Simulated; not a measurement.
The starting structures come from a database of crystals and need not be the phases stable at ambient conditions.

# Evanescent states of SrP (P-62m, not sure to be the ambient phase, 12 atoms a cell, 28.5 Å³ an atom) along the normal of (001)

The numbers are results of r2SCAN (plane waves, PAW), not measurements.

No gap correction and no spin-orbit coupling.

Energies count from the valence-band top; κ is the least over a 6×6 mesh across the current.

```json
[
 {"E (eV)": "0.03", "κ (1/Å)": "0.056", "where": "Γ"},
 {"E (eV)": "0.09", "κ (1/Å)": "0.094", "where": "Γ"},
 {"E (eV)": "0.15", "κ (1/Å)": "0.119", "where": "Γ"},
 {"E (eV)": "0.21", "κ (1/Å)": "?", "where": "Γ"},
 {"E (eV)": "0.27", "κ (1/Å)": "?", "where": "Γ"},
 {"E (eV)": "0.33", "κ (1/Å)": "?", "where": "Γ"},
 {"E (eV)": "0.39", "κ (1/Å)": "?", "where": "Γ"},
 {"E (eV)": "0.45", "κ (1/Å)": "?", "where": "Γ"},
 {"E (eV)": "0.51", "κ (1/Å)": "?", "where": "Γ"},
 {"E (eV)": "0.57", "κ (1/Å)": "?", "where": "Γ"},
 {"E (eV)": "0.63", "κ (1/Å)": "0.068", "where": "Γ"},
 {"E (eV)": "0.69", "κ (1/Å)": "0.051", "where": "Γ"},
 {"E (eV)": "0.75", "κ (1/Å)": "0.023", "where": "Γ"}
]
```

Task: Complete the blanks.

Result: 
- 0.21, κ (1/Å): 0.128
- 0.27, κ (1/Å): 0.123
- 0.33, κ (1/Å): 0.116
- 0.39, κ (1/Å): 0.109
- 0.45, κ (1/Å): 0.101
- 0.51, κ (1/Å): 0.092
- 0.57, κ (1/Å): 0.081
